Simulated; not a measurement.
Functionals compared on a constructed model of the (111) surface of silicon, (√3x√3)R30° B adatom at H3 (bottom of the slab: 3 H on 3 bottom sites), in the program (plane waves, PAW). The structure was relaxed with PBE; the other rows are single points on it. Cutoff 420 eV (500 eV for r2SCAN).

Set-up: 28 atoms, 12.6 Å thick at the start with caps and adatoms (thin: gaps and levels are the slab's own); mesh 5x5x1; 0.025 eV smearing; dipole correction on; 6 atoms held, the rest relaxed; start symmetry kept, larger cells not searched; no spin (no spin-polarised run to compare, though such a face may carry moments), no spin-orbit, no U. The slab shows no gap on its mesh. In PBE it lies 0.46 eV a 1x1 cell over the lowest computed structure of the same composition ((√3x√3)R30° B adatom at T4). These notes are the PBE run's.

| functional | work function of the top face (eV) | rough cost of the single point |
|---|---|---|
| PBE | 5.07 | – |
| r2SCAN | … | about 100 core-seconds (a rough figure) |

Some entries are withheld; supply them.


- r2SCAN, work function of the top face (eV): 5.13

The program is an electronic-structure code.
